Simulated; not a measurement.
Start from Fe₂O₃ in the corundum structure (space group R-3c, No. 167; a = 4.774 Å, c = 13.312 Å (hexagonal axes); ferromagnetic).

Structures relaxed with the program, PBE, PAW, cutoff 420 eV, without spin-orbit coupling, earlier PAW set.

Base:

Simulated powder pattern, Cu Kα1, λ = 1.54056 Å (kinematic, ideal powder, no thermal factors, no anomalous dispersion; the 8 strongest lines at most, above 2 %, up to 2θ = 90°):

```csv
2θ (°),I/Imax (%),hkl
25.34,72,(012)
34.57,98,(104)
37.66,98,(110)
42.99,24,(113)
52.04,35,(024)
56.59,100,(116)
65.99,30,(214)
67.97,41,(300)
```

Perturbation: In takes the place of Fe on all its sites; the structure is relaxed again.

After the change:

Simulated powder pattern, Cu Kα1, λ = 1.54056 Å (kinematic, ideal powder, no thermal factors, no anomalous dispersion; the 8 strongest lines at most, above 2 %, up to 2θ = 90°):

```
2θ (°)  I/Imax (%)    hkl
------  ----------  -----
21.98           20  (012)
30.47          100  (104)
32.08           93  (110)
44.83           40  (024)
49.37           34  (116)
56.19           38  (214)
57.19           28  (300)
75.46           13  (134)
```

The indices refer to each structure's own conventional cell; one index is shown for lines that coincide.

No phonon test of stability was made. No Hubbard U is applied and the magnetic state is the run's own (Fe2O3 ferromagnetic); small cells can't hold the antiferromagnetic order that many such compounds have, so gaps and moments can be off. In its common phase, real Fe2O3 is an antiferromagnetic insulator at low temperature.
